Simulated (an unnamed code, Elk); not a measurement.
An Elk input for a self-consistent single point of HgPd5Se (P4/mmm, 7 atoms in the cell) (DFT, PBEsol, all-electron FP-LAPW, Elk's shipped species files, LAPW+lo basis):

```
tasks
  0

xctype
  22

rgkmax
  7.5

gmaxvr
  16.0

nxoapwlo
  1

rmtscf
  0.9

stype
  0

swidth
  0.00999582

maxscl
  100

scale
  7.646606688

avec
    1.0000000000    0.0000000000    0.0000000000
    0.0000000000    1.0000000000    0.0000000000
    0.0000000000    0.0000000000    1.7609634219

atoms
  3
  'Hg.in'
  1
  0.5000000000  0.5000000000  0.0000000000    0.0 0.0 0.0
  'Pd.in'
  5
  0.0000000000  0.0000000000  0.0000000000    0.0 0.0 0.0
  0.5000000000  0.0000000000  0.7133900000    0.0 0.0 0.0
  0.5000000000  0.0000000000  0.2866100000    0.0 0.0 0.0
  0.0000000000  0.5000000000  0.7133900000    0.0 0.0 0.0
  0.0000000000  0.5000000000  0.2866100000    0.0 0.0 0.0
  'Se.in'
  1
  0.0000000000  0.0000000000  0.5000000000    0.0 0.0 0.0

ngridk
  6 6 3
```

Q: Translate this input to the unnamed code.

A: One input that does it (others would too):

Unnamed-code input:
```yaml
# HgPd5Se
crystal:
  lattice:
    - [4.046410, 0.000000, 0.000000]
    - [0.000000, 4.046410, 0.000000]
    - [0.000000, 0.000000, 7.125580]
  atoms:
    - { symbol: Hg, position: [0.500000, 0.500000, 0.000000] }
    - { symbol: Pd, position: [0.000000, 0.000000, 0.000000] }
    - { symbol: Pd, position: [0.500000, 0.000000, 0.713390] }
    - { symbol: Pd, position: [0.500000, 0.000000, 0.286610] }
    - { symbol: Pd, position: [0.000000, 0.500000, 0.713390] }
    - { symbol: Pd, position: [0.000000, 0.500000, 0.286610] }
    - { symbol: Se, position: [0.000000, 0.000000, 0.500000] }
kpoints:
  mp_grid:
    grid: [6, 6, 3]
hamiltonian:
  xc: pbesol
  pseudopotentials:
    paw: { folder: ./paw }
    kind: paw
scf:
  occupations:
    method: gaussian
    width: 0.272
output:
  forces: true
  eigenvalues: true
  stress: true
```

Basis, cutoffs, solver keys and any potentials are the target program's own. This input uses DFT, PBEsol, plane waves, PAW files made with PBE.

The starting cell comes from a database of computed structures (which also holds hypothetical and non-ambient phases and stackings), without a prior relaxation at this level.
